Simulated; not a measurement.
Consider this model of molten Nb20O50. The frame is taken from the liquid, at a set temperature of 2300 K (mean kinetic temperature of the stretch 2432 K), run with the CHGNet potential and a short-range wall. O atoms were pushed apart under 1.9 Å during the dynamics, to hinder bonds among them. The volume is set by the preparation, not predicted. It is a model cell: composition and starting density were chosen by hand, and all elements were melted together. The stretch lasted under a few ps.

```yaml
crystal:
  lattice:
    - [9.89851, 0.00000, 0.00000]
    - [0.00000, 9.89851, 0.00000]
    - [0.00000, 0.00000, 9.89851]
  atoms:
    - { symbol: Nb, position: [0.20876, 0.45062, 0.48277] }
    - { symbol: Nb, position: [0.73234, 0.98710, 0.01560] }
    - { symbol: Nb, position: [0.68742, 0.76090, 0.31597] }
    - { symbol: Nb, position: [0.70553, 0.19024, 0.77357] }
    - { symbol: Nb, position: [0.36940, 0.79347, 0.38245] }
    - { symbol: Nb, position: [0.53465, 0.29138, 0.13249] }
    - { symbol: Nb, position: [0.01385, 0.76210, 0.91692] }
    - { symbol: Nb, position: [0.20915, 0.10147, 0.22576] }
    - { symbol: Nb, position: [0.33083, 0.62137, 0.11099] }
    - { symbol: Nb, position: [0.93189, 0.36051, 0.57293] }
    - { symbol: Nb, position: [0.90975, 0.80096, 0.57317] }
    - { symbol: Nb, position: [0.69490, 0.53684, 0.95473] }
    - { symbol: Nb, position: [0.19099, 0.00951, 0.63932] }
    - { symbol: Nb, position: [0.93495, 0.59986, 0.26591] }
    - { symbol: Nb, position: [0.46977, 0.24980, 0.43585] }
    - { symbol: Nb, position: [0.89936, 0.08568, 0.29497] }
    - { symbol: Nb, position: [0.57506, 0.95111, 0.61903] }
    - { symbol: Nb, position: [0.56763, 0.57517, 0.62452] }
    - { symbol: Nb, position: [0.33297, 0.31075, 0.80940] }
    - { symbol: Nb, position: [0.10350, 0.33087, 0.07941] }
    - { symbol: O, position: [0.17863, 0.38876, 0.89242] }
    - { symbol: O, position: [0.22852, 0.65118, 0.96718] }
    - { symbol: O, position: [0.90318, 0.21775, 0.68900] }
    - { symbol: O, position: [0.77618, 0.16860, 0.93656] }
    - { symbol: O, position: [0.27829, 0.14096, 0.78571] }
    - { symbol: O, position: [0.28001, 0.25944, 0.13735] }
    - { symbol: O, position: [0.21979, 0.47806, 0.15413] }
    - { symbol: O, position: [0.59774, 0.99915, 0.83253] }
    - { symbol: O, position: [0.65248, 0.87765, 0.13401] }
    - { symbol: O, position: [0.06574, 0.72197, 0.48386] }
    - { symbol: O, position: [0.13548, 0.27383, 0.49845] }
    - { symbol: O, position: [0.38842, 0.40947, 0.34990] }
    - { symbol: O, position: [0.55953, 0.11090, 0.08841] }
    - { symbol: O, position: [0.05811, 0.20420, 0.26128] }
    - { symbol: O, position: [0.01364, 0.97993, 0.54257] }
    - { symbol: O, position: [0.23547, 0.88970, 0.46464] }
    - { symbol: O, position: [0.42301, 0.38370, 0.03013] }
    - { symbol: O, position: [0.06218, 0.97877, 0.25233] }
    - { symbol: O, position: [0.92885, 0.71600, 0.75010] }
    - { symbol: O, position: [0.27631, 0.62807, 0.34258] }
    - { symbol: O, position: [0.85095, 0.65156, 0.96250] }
    - { symbol: O, position: [0.73747, 0.60199, 0.19961] }
    - { symbol: O, position: [0.54452, 0.91872, 0.42978] }
    - { symbol: O, position: [0.34549, 0.82554, 0.19925] }
    - { symbol: O, position: [0.53092, 0.27583, 0.84236] }
    - { symbol: O, position: [0.04501, 0.49099, 0.36614] }
    - { symbol: O, position: [0.39367, 0.30684, 0.61754] }
    - { symbol: O, position: [0.77139, 0.45493, 0.56499] }
    - { symbol: O, position: [0.38439, 0.66365, 0.54848] }
    - { symbol: O, position: [0.90968, 0.92018, 0.96945] }
    - { symbol: O, position: [0.39089, 0.95781, 0.64842] }
    - { symbol: O, position: [0.12314, 0.44411, 0.64909] }
    - { symbol: O, position: [0.32811, 0.12240, 0.37018] }
    - { symbol: O, position: [0.80300, 0.68924, 0.44876] }
    - { symbol: O, position: [0.62999, 0.75332, 0.64964] }
    - { symbol: O, position: [0.54055, 0.63284, 0.33969] }
    - { symbol: O, position: [0.51145, 0.55228, 0.80435] }
    - { symbol: O, position: [0.52170, 0.58730, 0.06966] }
    - { symbol: O, position: [0.95520, 0.45170, 0.12062] }
    - { symbol: O, position: [0.79527, 0.94170, 0.38451] }
    - { symbol: O, position: [0.62525, 0.28722, 0.33733] }
    - { symbol: O, position: [0.75802, 0.43013, 0.80927] }
    - { symbol: O, position: [0.86816, 0.26125, 0.38509] }
    - { symbol: O, position: [0.78726, 0.97035, 0.61709] }
    - { symbol: O, position: [0.67434, 0.39117, 0.08238] }
    - { symbol: O, position: [0.09360, 0.13309, 0.02996] }
    - { symbol: O, position: [0.87734, 0.09271, 0.11948] }
    - { symbol: O, position: [0.59401, 0.14457, 0.58061] }
    - { symbol: O, position: [0.09948, 0.92744, 0.80066] }
    - { symbol: O, position: [0.02468, 0.69904, 0.13826] }
```

All values below come from PBE, scalar-relativistic without spin-orbit coupling (plane waves to 420 eV, PAW). Sampling: the zone centre alone; Fermi-Dirac width 0.1 eV; no spin polarisation.

Task: What static pressure (without the ions' kinetic part) does the frame have on this sampling and cutoff?

Result: -4.36 GPa

Task: Which atoms bear the largest forces, and how large is the r.m.s. force component?

Result: O49 (4.89 eV/Å along [0.63, -0.56, 0.55]), Nb11 (4.44 eV/Å along [0.78, 0.56, -0.27]), O30 (4.34 eV/Å along [-0.91, 0.15, 0.38]), Nb16 (4.34 eV/Å along [0.20, -0.07, 0.98]), Nb8 (4.30 eV/Å along [-0.58, -0.48, -0.66]), O56 (4.29 eV/Å along [0.36, 0.88, 0.31]), Nb18 (4.25 eV/Å along [-0.60, 0.75, 0.27]), Nb3 (4.17 eV/Å along [-0.89, -0.06, -0.45]). The r.m.s. component is 1.60 eV/Å.
